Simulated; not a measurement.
We look at the energy of the reaction as written. Reaction: cell B + Cr (bcc) → cell A + Al (fcc). The sign is products less reactants.

Cell A: a periodic cell with the same planar defect as cell B, but with Cr in place of the Al on the defect's central plane, composition Al11CrNi36, 7.52 g/cm³, with a, b and their angle held at those of AlNi3 (Cu3Au type, Pm-3m); spin state with PBE: net moment 2.6 μB a cell, k-point mesh 8×8×2.
```yaml
crystal:
  lattice:
    - [5.04448, 0.00000, 0.00009]
    - [2.52224, 4.36865, 0.00009]
    - [2.52266, 1.45646, 24.66887]
  atoms:
    - { symbol: Al, position: [0.00000, 0.00000, 0.00000] }
    - { symbol: Ni, position: [0.00000, 0.50000, 0.00000] }
    - { symbol: Ni, position: [0.50000, 0.00000, 0.00000] }
    - { symbol: Ni, position: [0.50000, 0.50000, 0.00000] }
    - { symbol: Al, position: [0.63882, 0.63882, 0.08356] }
    - { symbol: Ni, position: [0.63898, 0.13878, 0.08345] }
    - { symbol: Ni, position: [0.13878, 0.63898, 0.08345] }
    - { symbol: Ni, position: [0.13878, 0.13878, 0.08345] }
    - { symbol: Al, position: [0.27772, 0.27772, 0.16683] }
    - { symbol: Ni, position: [0.27731, 0.77784, 0.16698] }
    - { symbol: Ni, position: [0.77784, 0.27731, 0.16698] }
    - { symbol: Ni, position: [0.77785, 0.77785, 0.16698] }
    - { symbol: Al, position: [0.91650, 0.91650, 0.25054] }
    - { symbol: Ni, position: [0.91668, 0.41649, 0.25040] }
    - { symbol: Ni, position: [0.41649, 0.91668, 0.25040] }
    - { symbol: Ni, position: [0.41650, 0.41650, 0.25040] }
    - { symbol: Al, position: [0.55515, 0.55515, 0.33457] }
    - { symbol: Ni, position: [0.55457, 0.05590, 0.33363] }
    - { symbol: Ni, position: [0.05590, 0.55457, 0.33363] }
    - { symbol: Ni, position: [0.05591, 0.05591, 0.33363] }
    - { symbol: Al, position: [0.19446, 0.19446, 0.41669] }
    - { symbol: Ni, position: [0.18998, 0.69600, 0.41807] }
    - { symbol: Ni, position: [0.69600, 0.18998, 0.41807] }
    - { symbol: Ni, position: [0.69597, 0.69597, 0.41808] }
    - { symbol: Cr, position: [0.50000, 0.50000, 0.50000] }
    - { symbol: Ni, position: [0.50000, 0.00000, 0.50000] }
    - { symbol: Ni, position: [0.00000, 0.50000, 0.50000] }
    - { symbol: Ni, position: [0.00000, 0.00000, 0.50000] }
    - { symbol: Al, position: [0.80554, 0.80554, 0.58331] }
    - { symbol: Ni, position: [0.81002, 0.30400, 0.58193] }
    - { symbol: Ni, position: [0.30400, 0.81002, 0.58193] }
    - { symbol: Ni, position: [0.30403, 0.30403, 0.58192] }
    - { symbol: Al, position: [0.44485, 0.44485, 0.66543] }
    - { symbol: Ni, position: [0.44543, 0.94410, 0.66637] }
    - { symbol: Ni, position: [0.94410, 0.44543, 0.66637] }
    - { symbol: Ni, position: [0.94409, 0.94409, 0.66637] }
    - { symbol: Al, position: [0.08350, 0.08350, 0.74946] }
    - { symbol: Ni, position: [0.08332, 0.58351, 0.74960] }
    - { symbol: Ni, position: [0.58351, 0.08332, 0.74960] }
    - { symbol: Ni, position: [0.58350, 0.58350, 0.74960] }
    - { symbol: Al, position: [0.72228, 0.72228, 0.83317] }
    - { symbol: Ni, position: [0.72269, 0.22216, 0.83302] }
    - { symbol: Ni, position: [0.22216, 0.72269, 0.83302] }
    - { symbol: Ni, position: [0.22215, 0.22215, 0.83302] }
    - { symbol: Al, position: [0.36118, 0.36118, 0.91644] }
    - { symbol: Ni, position: [0.36102, 0.86122, 0.91655] }
    - { symbol: Ni, position: [0.86122, 0.36102, 0.91655] }
    - { symbol: Ni, position: [0.86122, 0.86122, 0.91655] }
```

Cell B: a periodic cell of AlNi3 (Cu3Au type, Pm-3m) with one planar defect parallel to (111), composition Al12Ni36, 22.0 Å² in cross-section and 24.7 Å long, its in-plane vectors held at the host's; spin state with PBE: parallel moments, net moment 4.4 μB a cell, k-point mesh 8×8×2.
```yaml
crystal:
  lattice:
    - [5.04448, 0.00000, 0.00051]
    - [2.52224, 4.36865, 0.00051]
    - [2.52474, 1.45766, 24.70295]
  atoms:
    - { symbol: Al, position: [0.00000, 0.00000, 0.00000] }
    - { symbol: Ni, position: [0.00000, 0.50000, 0.00000] }
    - { symbol: Ni, position: [0.50000, 0.00000, 0.00000] }
    - { symbol: Ni, position: [0.50000, 0.50000, 0.00000] }
    - { symbol: Al, position: [0.63888, 0.63888, 0.08339] }
    - { symbol: Ni, position: [0.63899, 0.13884, 0.08335] }
    - { symbol: Ni, position: [0.13884, 0.63899, 0.08335] }
    - { symbol: Ni, position: [0.13884, 0.13884, 0.08335] }
    - { symbol: Al, position: [0.27784, 0.27784, 0.16655] }
    - { symbol: Ni, position: [0.27756, 0.77786, 0.16677] }
    - { symbol: Ni, position: [0.77786, 0.27756, 0.16677] }
    - { symbol: Ni, position: [0.77784, 0.77784, 0.16677] }
    - { symbol: Al, position: [0.91660, 0.91660, 0.25028] }
    - { symbol: Ni, position: [0.91695, 0.41656, 0.25002] }
    - { symbol: Ni, position: [0.41656, 0.91695, 0.25002] }
    - { symbol: Ni, position: [0.41656, 0.41656, 0.25002] }
    - { symbol: Al, position: [0.55550, 0.55550, 0.33363] }
    - { symbol: Ni, position: [0.55364, 0.05663, 0.33321] }
    - { symbol: Ni, position: [0.05663, 0.55364, 0.33321] }
    - { symbol: Ni, position: [0.05663, 0.05663, 0.33320] }
    - { symbol: Al, position: [0.19445, 0.19445, 0.41685] }
    - { symbol: Ni, position: [0.18924, 0.69715, 0.41667] }
    - { symbol: Ni, position: [0.69715, 0.18924, 0.41667] }
    - { symbol: Ni, position: [0.69710, 0.69710, 0.41668] }
    - { symbol: Al, position: [0.50000, 0.50000, 0.50000] }
    - { symbol: Ni, position: [0.50000, 0.00000, 0.50000] }
    - { symbol: Ni, position: [0.00000, 0.50000, 0.50000] }
    - { symbol: Ni, position: [0.00000, 0.00000, 0.50000] }
    - { symbol: Al, position: [0.80555, 0.80555, 0.58315] }
    - { symbol: Ni, position: [0.81076, 0.30285, 0.58333] }
    - { symbol: Ni, position: [0.30285, 0.81076, 0.58333] }
    - { symbol: Ni, position: [0.30290, 0.30290, 0.58332] }
    - { symbol: Al, position: [0.44450, 0.44450, 0.66637] }
    - { symbol: Ni, position: [0.44636, 0.94337, 0.66679] }
    - { symbol: Ni, position: [0.94337, 0.44636, 0.66679] }
    - { symbol: Ni, position: [0.94337, 0.94337, 0.66680] }
    - { symbol: Al, position: [0.08340, 0.08340, 0.74972] }
    - { symbol: Ni, position: [0.08305, 0.58344, 0.74998] }
    - { symbol: Ni, position: [0.58344, 0.08305, 0.74998] }
    - { symbol: Ni, position: [0.58344, 0.58344, 0.74998] }
    - { symbol: Al, position: [0.72216, 0.72216, 0.83345] }
    - { symbol: Ni, position: [0.72244, 0.22214, 0.83323] }
    - { symbol: Ni, position: [0.22214, 0.72244, 0.83323] }
    - { symbol: Ni, position: [0.22216, 0.22216, 0.83323] }
    - { symbol: Al, position: [0.36112, 0.36112, 0.91661] }
    - { symbol: Ni, position: [0.36101, 0.86116, 0.91665] }
    - { symbol: Ni, position: [0.86116, 0.36101, 0.91665] }
    - { symbol: Ni, position: [0.86116, 0.86116, 0.91665] }
```

Reference: Al (fcc, Fm-3m), 1 atom in the cell, k-point mesh 26×26×26 on the run's own vectors. Conventional cell: a = b = c = 4.041 Å, α = β = γ = 90.00°.

Reference: Cr (bcc, Im-3m), 2 atoms in the cell; spin state with PBE: moments up on 1 and down on 1 atoms, net moment 0.0 μB a cell, k-point mesh 20×20×20 on the run's own vectors. Conventional cell: a = b = c = 2.864 Å, α = β = γ = 90.00°.

Computed with an electronic-structure code (plane waves, PAW), its PAW set soft_1, cutoff 420 eV. The structures are at rest with PBE, within the held lattices. Neutral cells; Fermi-Dirac smearing of at most 0.10 eV in the solids, energies taken to zero width. Larger cells are relaxed from a start prepared with the learned potential CHGNet, on a coarser mesh till forces fall under 0.03 eV/Å, which some starts already meet. A dispersion term (D3(BJ), or D4 for r2SCAN) was computed beside these levels and is taken off wherever the name lacks it. Static lattices, no vibrational contributions. No structure search was made; lower ones may exist. No search over spin orders was made beyond those shown. No correction for cell size. Small moments in a metal shrink under a smearing of 0.1 eV, so the spin state is less sure. Cell A has symmetry R-3m within 0.02 Å and got no random move, so less symmetric positions, which may lie lower, weren't tried. Cell B has symmetry R-3m within 0.02 Å and got no random move, so less symmetric positions, which may lie lower, weren't tried.

What is the computed value (PBE)?

1.46 eV, for cell B + Cr (bcc) → cell A + Al (fcc).

The program is a quantum-chemistry and plane-wave code.
